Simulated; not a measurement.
Base system: GaAgS$_{2}$ in the chalcopyrite structure (space group I-42d, No. 122; a = 5.651 Å, c = 10.499 Å).

Structures relaxed with PBEsol/PAW, without spin-orbit coupling.

Base:

Simulated powder pattern, Co Kα, λ = 1.79026 Å (kinematic, ideal powder, no thermal factors, no anomalous dispersion; the 8 strongest lines at most, above 2 %, up to 2θ = 90°):

```tsv
2θ (°)	I/Imax (%)	hkl
32.70	100	(112)
36.94	14	(200)
53.23	19	(220)
55.48	35	(204)
63.89	28	(312)
67.90	12	(116)
78.63	5.9	(400)
87.78	6.0	(332)
```

Now apply this change: the cell is scaled by 1.0046 in all directions, atoms relaxed at fixed cell.

After the change:

Simulated powder pattern, Co Kα, λ = 1.79026 Å (kinematic, ideal powder, no thermal factors, no anomalous dispersion; the 8 strongest lines at most, above 2 %, up to 2θ = 90°):

| 2θ (°) | I/Imax (%) | hkl |
|---|---|---|
| 32.55 | 100 | (112) |
| 36.76 | 14 | (200) |
| 52.97 | 19 | (220) |
| 55.21 | 35 | (204) |
| 63.56 | 28 | (312) |
| 67.55 | 12 | (116) |
| 78.20 | 5.9 | (400) |
| 87.28 | 6.0 | (332) |

The indices refer to the base's conventional cell; one index is shown for lines that coincide.

The cells carry an imposed strain or load. Whether these cells are dynamically stable was not tested.
